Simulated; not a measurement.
# MoP2 (space group Cmc2_1, No. 36; a cell from a computed database, its experimental status unchecked)

MoP$_{2}$ is taken in the orthorhombic space group Cmc2₁ (No. 36), Pearson symbol oS12. Cell: a = 3.1236 Å, b = 11.1422 Å, c = 4.9520 Å, α = β = γ = 90.00°. Mo on 4a sees 7 P at 2.467–2.480 Å and 4 Mo at 3.124–3.233 Å. P1 on 4a is surrounded by 1 P at 2.163 Å and 4 Mo at 2.467 Å. P2 on 4a sees 1 P at 2.163 Å and 3 Mo at 2.474–2.480 Å. (Neighbours: up to the widest gap in distance over summed covalent radii, below 1.35, at either atom; cation-cation and far metal-metal contacts left out.)
(The calculation used a cell of 6 atoms; values per cell refer to that cell.)

Computed with PBEsol/PAW, scalar-relativistic without spin-orbit coupling. Settings: 15×15×10 k-points, 0.05 eV Fermi–Dirac smearing.

```yaml
volume_per_atom: 14.36 Å³
density: 6.08 g/cm³
band_gap: zero
total_energy: -2126.483 eV/atom (σ→0; compares only within this code and set-up)
```

Stability against distortions was not tested. The final runs are not spin-polarised. The zero gap is that of a semimetal: the highest filled and lowest empty bands overlap by about 0.53 eV.
